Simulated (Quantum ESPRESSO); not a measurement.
σxx against uniaxial strain in cubic perovskite BaZrO3 (space group 221): C11 (Quantum ESPRESSO, PBE)

```xyz
5
Lattice="4.1683 0.0000 0.0000 0.0000 4.2318 0.0000 0.0000 0.0000 4.2318" Properties=species:S:1:pos:R:3 pbc="T T T"
Ba     0.0000     0.0000     0.0000
Zr     2.0841     2.1159     2.1159
O      2.0841     0.0000     2.1159
O      0.0000     2.1159     2.1159
O      2.0841     2.1159     0.0000
```

Method: PBE, GBRV 1.5 ultrasoft (PBE) pseudopotentials (plane waves; Quantum ESPRESSO). Settings: ecutwfc = 52 Ry; ecutrho = 416 Ry; occupations = smearing; smearing = fermi-dirac; degauss = 0.000734986 Ry; potentials = {Ba: ba_pbe_v1.uspp.F.UPF, Zr: zr_pbe_v1.uspp.F.UPF, O: o_pbe_v1.2.uspp.F.UPF}; K_POINTS = automatic 10 10 10 0 0 0; conv_thr = 1e-10 Ry. The cell above is the first row's. The rows stretch one cube axis (x) by the strain ε and hold the other two. Stress is positive in tension. In all rows fractional positions and the k mesh are held.

```csv
ε (%),σxx (GPa)
-1.5,-4.54
-1.0,-2.89
-0.5,-1.32
0.0,0.17
0.5,1.58
1.0,2.91
1.5,4.18
2.0,?
```

**Question.** Fit σxx against ε with a parabola, and predict the withheld value at ε = 2.0.

**Answer.** Least squares gives σxx = 0.168 + 2.9043·ε - 0.1552·ε². Residuals (row less fit): -0.002, 0.001, 0.003, 0.002, -0.001, -0.007, 0.005; standard error 0.005 (degrees of freedom: 4). The slope at ε = 0, 2.9043 GPa per cent, gives C11 ≈ 100 × 2.9043 = 290 GPa, for the static lattice. At the withheld row, σxx = 0.168 + 2.9043 × 2.0 - 0.1552 × 2.0² = 5.356 GPa. The calculation gives 5.37 GPa, 0.014 GPa above the prediction (0.1 % of the range of σxx in the table). The row lies outside the fitted rows, so this is an extrapolation. From the scatter of the fitted rows alone, a prediction at this place has a standard error of 0.009 GPa, so the miss is 1.5 times that.

Carrying the step between the two nearest rows on in a straight line would have given 5.45, off by 0.08; series whose last step already gives the withheld value aren't shown. The reference cell has the volume at which an earlier scan in this program and functional put its minimum by a fit. The runs keep the symmetry of the cell, so they don't test it for distortions. The unstrained cell stands at a pressure of -0.17 GPa, and the constants belong to that pressure. By symmetry this strain leaves no force on the atoms; the largest in the rows is 0.000 eV/Å. Spin-orbit coupling is off. Cutoffs and mesh are single choices, not tested for convergence of this quantity. Series with a scatter that would blur these digits, or in which a gap closes, are not shown. Strain series were run only where this level's volume lies within 10 % of a first guess from the measured size.
